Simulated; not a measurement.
GaAs under load (space group F-43m), r2SCAN with spin-orbit coupling, rigid bands. Condition of this run: hydrostatic pressure of -2.4 GPa (compression positive) (the target of the relaxation). Band gap 0.59 eV, N_c = 2.12e17 cm⁻³ and N_v = 1.24e19 cm⁻³ at 300 K, conductivity masses of 0.0442 mₑ (electrons) and 0.422 mₑ (holes). Take k_BT = 0.02585 eV.

Q: A film of it is 8 nm thick. Estimate the confinement energies in an infinite well.

A: ħ²π²/(2m t²) = 0.376 eV·nm²/(m/mₑ × t²) gives 133 meV for electrons and 13.9 meV for holes, so the gap would widen to about 0.74 eV. Finite barriers and nonparabolic bands lower this, and with several valleys or bands the heaviest mass along the normal sets the lowest level, not this average.

Q: Find the intrinsic carrier density and the intrinsic Fermi level.

A: n_i = √(N_c N_v) exp(−E_g/2k_BT) = 1.62e18 × exp(−11.41) = 1.8e13 cm⁻³. The level lies (k_BT/2) ln(N_v/N_c) = 53 meV from mid-gap (positive towards the conduction band). Each 0.1 eV added to the gap lowers n_i by a factor of 6.9.

Q: What thermal injection velocity √(2k_BT/πm) limits a ballistic channel?

A: 2.56e7 cm/s for electrons and 8.28e6 cm/s for holes, a ratio of √(m_h/m_e) = 3.09, for dilute carriers.

Rigid bands with the computed gap; masses take one relaxation time for all states. Geometry: cell and atoms relaxed with PBEsol.
